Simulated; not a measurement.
Starting geometry of a relaxation of a model of amorphous Hf$_{18}$O$_{38}$Ge, as a machine-learned potential (CHGNet) left it. It is a model cell: composition and starting density were chosen by hand, and all elements were melted together.

```
CELL_PARAMETERS angstrom
      9.05081     0.00000     0.00000
      0.00000     9.05081     0.00000
      0.00000     0.00000     9.05081
ATOMIC_POSITIONS crystal
  Hf 0.45330 0.60044 0.57213
  Hf 0.25803 0.66452 0.09111
  Hf 0.07054 0.05660 0.90567
  Hf 0.56122 0.25192 0.50441
  Hf 0.26445 0.02652 0.57417
  Hf 0.98616 0.45153 0.96070
  Hf 0.58646 0.87401 0.32847
  Hf 0.46507 0.30139 0.14980
  Hf 0.12640 0.68189 0.68800
  Hf 0.79134 0.95449 0.70403
  Hf 0.20518 0.00304 0.21947
  Hf 0.79790 0.63966 0.50408
  Hf 0.86876 0.79230 0.11783
  Hf 0.58752 0.59566 0.95544
  Hf 0.82132 0.18368 0.20445
  Hf 0.91771 0.29420 0.59200
  Hf 0.16179 0.38616 0.37291
  Hf 0.48833 0.93849 0.98186
  O  0.29537 0.50305 0.71458
  O  0.94590 0.29301 0.35520
  O  0.74083 0.14259 0.56880
  O  0.13296 0.96879 0.41877
  O  0.72175 0.42466 0.54422
  O  0.85676 0.67328 0.30403
  O  0.44512 0.52765 0.13423
  O  0.02071 0.09313 0.12552
  O  0.40445 0.72838 0.92957
  O  0.92177 0.76023 0.65415
  O  0.28235 0.22277 0.24146
  O  0.57601 0.66157 0.40081
  O  0.63040 0.29095 0.29523
  O  0.84019 0.30118 0.02625
  O  0.09588 0.81078 0.14613
  O  0.07116 0.54639 0.49913
  O  0.60059 0.96284 0.80169
  O  0.81582 0.59968 0.99855
  O  0.93723 0.13155 0.74498
  O  0.63173 0.78961 0.09118
  O  0.57300 0.10979 0.09611
  O  0.95064 0.45210 0.74514
  O  0.16274 0.92325 0.74374
  O  0.39225 0.41466 0.44567
  O  0.28278 0.02650 0.99235
  O  0.16297 0.28572 0.89669
  O  0.60340 0.61533 0.73424
  O  0.14397 0.23274 0.54798
  O  0.31295 0.76717 0.57480
  O  0.37706 0.84846 0.21119
  O  0.40596 0.19948 0.67975
  O  0.78114 0.96515 0.25229
  O  0.13212 0.48441 0.16197
  O  0.12221 0.63598 0.90901
  O  0.48562 0.36556 0.92095
  O  0.70271 0.85219 0.52270
  O  0.46371 0.04376 0.43990
  O  0.89229 0.91415 0.92001
  Ge 0.32886 0.33336 0.80232
```

These are PBE, scalar-relativistic without spin-orbit coupling (plane waves to 420 eV, PAW) values and carry that method's errors. Sampling: the zone centre alone; Fermi-Dirac width 0.02 eV; no spin polarisation. The cell may change its shape at fixed volume.

Cut-offs for bonds: Hf-Hf 3.34 Å, Hf-O 2.96 Å, Hf-Ge 2.99 Å, O-O 1.58 Å, O-Ge 2.23 Å, Ge-Ge 2.81 Å. Two cations that share two anions don't count as bonded, nor two that share one unless they lie closer than Hf-Hf 3.25 Å, Hf-Ge 2.91 Å, Ge-Ge 2.57 Å.

Question: What does the relaxation do?

Answer: The energy falls by 35 meV/atom in 35 steps, and the largest force component goes from 0.38 to 0.019 eV/Å. The calculation finished and met its thresholds. Stress components of up to 0.3 GPa stay. Mean coordination at one set of cut-offs (metal atoms count anions alone where O, N, F or Cl are present): Hf 6.17 to 6.50, O 3.03 to 3.21, Ge 4.00 to 5.00.

Question: How do the atoms move (Å, apart from the cell's own change and a common shift)?

Answer: 
```
atom     dx     dy     dz
----  -----  -----  -----
O41    0.64   0.53   0.54
Hf5    0.60  -0.48   0.37
O32    0.66  -0.45  -0.16
O43    0.19   0.42   0.58
Hf8   -0.27  -0.30  -0.62
O46   -0.03   0.62   0.38
O36   -0.39  -0.55   0.19
Hf13   0.18   0.59   0.13
Ge57  -0.20  -0.12  -0.55
O39    0.28   0.09  -0.52
O24   -0.30   0.47  -0.02
O22    0.24   0.27   0.42
Hf14  -0.28  -0.33  -0.29
Hf11   0.26  -0.07   0.43
O33    0.12  -0.15   0.47
Hf9   -0.17  -0.41   0.16
O25   -0.20  -0.29  -0.30
Hf4   -0.21   0.03  -0.42
O35   -0.31  -0.12  -0.32
O26    0.03  -0.40   0.23
O53    0.13  -0.16  -0.37
O31   -0.18  -0.05  -0.37
O34   -0.40   0.01   0.02
O38    0.17   0.31  -0.17
O55    0.02  -0.22  -0.31
Hf3    0.04   0.30   0.21
O44    0.35   0.00   0.06
O49    0.07  -0.06  -0.34
O29    0.04   0.08   0.34
O47   -0.20  -0.12   0.25
O50    0.02   0.28   0.17
O52   -0.20   0.05   0.21
Hf7    0.16  -0.19  -0.16
O30   -0.24  -0.03  -0.10
Hf6   -0.17   0.07   0.17
O42   -0.13   0.13   0.17
O48    0.13  -0.04  -0.20
O19    0.16   0.07   0.16
O23   -0.11   0.01  -0.21
Hf15  -0.15   0.01  -0.18
O21   -0.19   0.06  -0.06
O45    0.17   0.04  -0.10
O51   -0.13   0.05   0.14
Hf18  -0.11  -0.03  -0.15
O20   -0.07  -0.13   0.06
Hf16  -0.15   0.05   0.02
O28    0.10   0.09   0.06
O37    0.11  -0.04  -0.09
O56    0.06   0.11  -0.05
Hf2    0.05  -0.04   0.11
O40    0.04   0.04   0.10
Hf12   0.03   0.04  -0.09
Hf17  -0.08  -0.06  -0.02
O27   -0.09  -0.04   0.02
Hf1   -0.02   0.07  -0.02
Hf10  -0.04   0.05  -0.03
O54   -0.04  -0.04   0.02
```
